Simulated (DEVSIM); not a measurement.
System: Al/Al2O3/p-In0.53Ga0.47As capacitor, at 300 K.

```
layer (left to right)        material  thickness (nm)  Na (cm⁻³)
---------------------  --------------  --------------  ---------
1                               Al2O3            20.0          -
2                      In0.53Ga0.47As            3300     2.9e16
```

Metal gate on the left, work function 4.1 eV. Fixed charge at the semiconductor interface 0 cm⁻² (in units of +e); no interface traps.

This is a model device: material constants are rounded textbook-type values typed into the input, and sizes, dopings and lifetimes were drawn at random. Values at 300 K.

| parameter | Al2O3 | In0.53Ga0.47As |
|---|---|---|
| gap (eV) | 6.8 | 0.74 |
| affinity (eV) | 1.35 | 4.51 |
| permittivity | 9 | 13.9 |
| Nc (cm⁻³) | - | 2.1e17 |
| Nv (cm⁻³) | - | 7.7e18 |

Model (solved in DEVSIM): 1D Poisson equation in equilibrium, Boltzmann statistics, complete ionisation; no quantum confinement or tunnelling. Metal contacts follow the ideal Schottky-Mott rule: no Fermi-level pinning, no interface dipoles.

The substrate doping was swept, all else fixed.

| substrate doping (cm^-3) | minimum of the low-frequency capacitance (μF/cm²) | flat-band voltage (V) | threshold voltage (band bending 2φF) (V) |
|---|---|---|---|
| 1.4e15 | 0.0219 | -0.93 | -0.50 |
| 2.9e15 | 0.0300 | -0.95 | -0.47 |
| 5.8e15 | 0.0381 | -0.96 | -0.42 |
| 1.4e16 | [?] | -0.99 | [?] |
| 2.9e16 | 0.0699 | -1.01 | -0.26 |
| 5.8e16 | 0.0892 | -1.02 | -0.15 |

Task: Fill in the missing entries.

Result: 
- 1.4e16, minimum of the low-frequency capacitance (μF/cm²): 0.0545
- 1.4e16, threshold voltage (band bending 2φF) (V): -0.35
